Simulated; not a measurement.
## KNbO$_{3}$ in the cubic perovskite structure (space group Pm-3m, No. 221)

```
KNbO3
1.0
    4.02640     0.00000     0.00000
    0.00000     4.02640     0.00000
    0.00000     0.00000     4.02640
K Nb O
1 1 3
Cartesian
  0.00000   0.00000   0.00000
  2.01320   2.01320   2.01320
  0.00000   2.01320   2.01320
  2.01320   2.01320   0.00000
  2.01320   0.00000   2.01320
```

Computed with PBE, PAW, 420 eV (scalar-relativistic without spin-orbit coupling). Γ-centred 8×8×8 mesh, Fermi–Dirac width 0.05 eV.

- Volume per atom: 13.06 Å³
- Density: 4.58 g/cm³
- Band gap: 1.53 eV, indirect, R → Γ
- Lowest conduction-band minima above the VBM: Γ 1.53 eV
- Total energy: -1559.505 eV/atom (σ→0; compares only within this code and set-up)

Stability against distortions was not tested. Many cubic perovskites are stable only at high temperature; tilts and polar distortions were not tested. This is not the structure that KNbO3 has at room temperature and ambient pressure.
